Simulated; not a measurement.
**The (001) surface of tetragonal PbTiO3 in its 1x1 cell (cut with top plane O, bottom plane Ti), relaxed from an ideal cut (the real face may reconstruct), with unlike faces, outermost plane spacing 0.93 Å in the ideal cut (in the relaxation 3 O–Ti bonds formed)**

Calculation: HSE06, at the PBE geometry (plane waves to 420 eV, PAW).

Set-up: 15 atoms, O9Pb3Ti3, 12.6 Å thick at the start; mesh 4x4x1; 0.025 eV smearing; dipole correction on; single point; on the structure that PBE left under its start's symmetry; no spin, no spin-orbit, no U.

| Item | Value |
|---|---|
| surface energy (mean of two unlike faces) | 1.12 J/m² |
| gap of the slab on its k-mesh | 2.61 eV |
| highest filled level below the top vacuum level | 4.72 eV |
| cost | around 5 core-minutes (rough) |
